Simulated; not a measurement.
**KCl: response to strain**

The reference is KCl in the rock salt structure (space group Fm-3m, No. 225; a = 6.3814 Å). Axes: x, y, z lie along the cube axes.

Strains are applied to the cell and any free atomic positions relax.

Level of theory: PBE, without spin-orbit coupling.

Notes on the quantities. energy relative to the base: free energy F.

| uniaxial strain ε_zz (%) | energy relative to the base (meV/atom) |
|---|---|
| 0 | 0.0 |
| 0.5 | ? |
| 1 | 0.3 |
| 1.5 | 0.8 |
| 2 | 1.3 |
| 2.5 | 2.0 |
| 3 | 2.8 |

Task: Fit ΔE = Aε² + Bε³ (ε in %) to the rows shown and predict the withheld row.

Result: Least squares on the printed values gives A = 0.363 and B = -0.017 meV/atom (largest residual 0.0 meV/atom); this predicts 0.1 meV/atom, and the run gives 0.1 meV/atom, in agreement.

No phonon test of stability was made.
